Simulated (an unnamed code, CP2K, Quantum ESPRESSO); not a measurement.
# One structure in several programs: LaBi2ClO4 (P4/mmm, 8 atoms in the cell)

Self-consistent single point.

```
LaBi2ClO4
1.0
    3.98890     0.00000     0.00000
    0.00000     3.98890     0.00000
    0.00000     0.00000     9.33319
La Bi Cl O
1 2 1 4
Direct
  0.00000   0.00000   0.00000
  0.50000   0.50000   0.27838
  0.50000   0.50000   0.72162
  0.00000   0.00000   0.50000
  0.00000   0.50000   0.16166
  0.00000   0.50000   0.83834
  0.50000   0.00000   0.16166
  0.50000   0.00000   0.83834
```

Shared settings, as the unnamed code writes them: kpoints.mp_grid.grid = 6 6 3; scf.occupations.method = fermi_dirac; scf.occupations.width = 0.02 eV. Potentials and cutoffs stand in the table.

```tsv
code	model	pressure (GPa)	largest force (eV/Å)	gap on the mesh (eV)	cutoff
unnamed code	PBEsol, default PAW files made with PBE	-4.54	0.341	1.278	default
Quantum ESPRESSO	PBEsol, PseudoDojo standard norm-conserving (PBESOL) pseudopotentials	-4.33	0.353	1.268	110 Ry
CP2K	PBEsol, GPW, DZVP-MOLOPT-SR-GTH basis, GTH-PBE potentials (GTH_POTENTIALS)	-0.16	0.479	1.162	grid 500 Ry
```

Size of the force on each atom (eV/Å): Sizes of forces hide their directions: CP2K's forces on Bi and O point the opposite way to Quantum ESPRESSO's.

| code | La1 | Bi2 | Bi3 | Cl4 | O5 | O6 | O7 | O8 |
|---|---|---|---|---|---|---|---|---|
| unnamed code | 0.000 | 0.341 | 0.341 | 0.000 | 0.123 | 0.123 | 0.123 | 0.123 |
| Quantum ESPRESSO | 0.000 | 0.353 | 0.353 | 0.000 | 0.114 | 0.114 | 0.114 | 0.114 |
| CP2K | 0.000 | 0.479 | 0.479 | 0.000 | 0.309 | 0.309 | 0.309 | 0.309 |

Gaps are read on the mesh.

On the unnamed code's run: spin-orbit coupling is off.

The spread over the programs that give each value: pressure within 4.38 GPa; largest force within 0.138 eV/Å; gap on the mesh within 0.116 eV.

CP2K uses small atom-centred bases, whose incompleteness enters pressures, forces and empty levels differently from a plane-wave cutoff. Its Bi potential also has only 5 valence electrons, with the 5d shell in the core, and its potentials were made for PBE, so its differences here can't be put down to the basis alone. The unnamed code's pressure is given at a fixed set of plane waves, as the other plane-wave codes print theirs; with its correction for the finite basis it is -4.17 GPa (the shift of 0.36 GPa shows how far the cutoff is from converged). In the pressure, CP2K (by 4.27) lies more than 1 GPa from the median of the plane-wave programs. In the force vectors, CP2K (by 0.825) lies more than 0.08 eV/Å from the median of the plane-wave programs.

The starting cell comes from a database of computed structures (which also holds hypothetical and non-ambient phases and stackings), without a prior relaxation at this level.

Keys are those of the unnamed code.
